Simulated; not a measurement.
Start from LaOF (space group P4/nmm, No. 129; a = 4.040 Å, c = 5.778 Å; a cell from a computed database, its experimental status unchecked).

Perturbation: every lattice vector is stretched by 2.27 %, atoms relaxed at fixed cell.

Levels (PAW): PBEsol (420 eV, without spin-orbit coupling); r2SCAN (500 eV, no spin-orbit coupling); HSE06 (420 eV, no spin-orbit coupling).

At the geometry relaxed with PBEsol, these levels gave the following band gaps, in shuffled order: (a) 4.51 eV, (b) 5.01 eV, (c) 6.33 eV.

Match each gap to its level.

(a) PBEsol; (b) r2SCAN; (c) HSE06.

Single points use the geometry relaxed with PBEsol. HSE06 gaps are upper bounds (no full band path). The cells carry an imposed strain or load. No phonon test of stability was made.
